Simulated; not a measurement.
Starting structure for the (100) surface of silicon, 1 pair of surface atoms bonded, B on one of 2 surface atoms, no caps (bottom of the slab: built like the top, H on every dangling bond, free).

```yaml
crystal:
  lattice:
    - [7.73575, 0.00000, 0.00000]
    - [0.00000, 3.86787, 0.00000]
    - [0.00000, 0.00000, 30.50000]
  atoms:
    - { symbol: Si, position: [0.35077, 0.00000, 0.31664] }
    - { symbol: Si, position: [0.64923, 0.00000, 0.31664] }
    - { symbol: Si, position: [0.25000, 0.50000, 0.36147] }
    - { symbol: Si, position: [0.75000, 0.50000, 0.36147] }
    - { symbol: Si, position: [0.50000, 0.50000, 0.40631] }
    - { symbol: Si, position: [0.00000, 0.50000, 0.40631] }
    - { symbol: Si, position: [0.50000, 0.00000, 0.45115] }
    - { symbol: Si, position: [0.00000, 0.00000, 0.45115] }
    - { symbol: Si, position: [0.75000, 0.00000, 0.49598] }
    - { symbol: Si, position: [0.25000, 0.00000, 0.49598] }
    - { symbol: Si, position: [0.75000, 0.50000, 0.54082] }
    - { symbol: Si, position: [0.25000, 0.50000, 0.54082] }
    - { symbol: Si, position: [0.00000, 0.50000, 0.58565] }
    - { symbol: Si, position: [0.50000, 0.50000, 0.58565] }
    - { symbol: Si, position: [0.00000, 0.00000, 0.63049] }
    - { symbol: Si, position: [0.50000, 0.00000, 0.63049] }
    - { symbol: Si, position: [0.25000, 0.00000, 0.67533] }
    - { symbol: Si, position: [0.75000, 0.00000, 0.67533] }
    - { symbol: B, position: [0.35077, 0.50000, 0.73000] }
    - { symbol: Si, position: [0.64923, 0.50000, 0.71033] }
    - { symbol: H, position: [0.29793, 0.00000, 0.27000] }
    - { symbol: H, position: [0.70207, 0.00000, 0.27000] }
```

All values below come from PBE (plane waves to 420 eV, PAW).

Model: 22-atom slab, 14.0 Å thick at the start with caps and adatoms, 4x7x1 mesh, Fermi-Dirac 0.025 eV, dipole correction, 4 atoms held, the rest relaxed; start symmetry kept, larger cells not searched; spin-polarised, no spin-orbit, no U. Held atoms (counted from 1): 9, 10, 11, 12.

Task: Which atoms move most when this structure relaxes, how far, and what energy is gained?

Result: the energy falls by 3.61 eV; B19 sinks towards the two Si atoms under it (Si17 and its periodic image along y) and bonds to both. In PBE it lies 0.07 eV a 1x1 cell over the lowest computed structure of the same composition (1 pair of surface atoms bonded, B on one of 2 atoms under the surface, no caps). Moves over a fifth of the largest (Å, atoms counted from 1):

| atom | Δx | Δy | Δz |
|---|---|---|---|
| B19 | 0.03 | 0.00 | -1.09 |
| Si20 | -0.30 | 0.00 | -0.31 |
| H21 | -0.17 | 0.00 | 0.16 |
| H22 | 0.17 | 0.00 | 0.16 |

Path of the relaxation:

```csv
step,E − E_final (eV),largest force component (eV/Å)
1,3.611,2.626
2,2.271,2.827
3,1.180,2.903
4,0.496,1.560
5,0.177,0.732
6,0.034,0.173
7,0.001,0.067
8,0.000,0.020
```
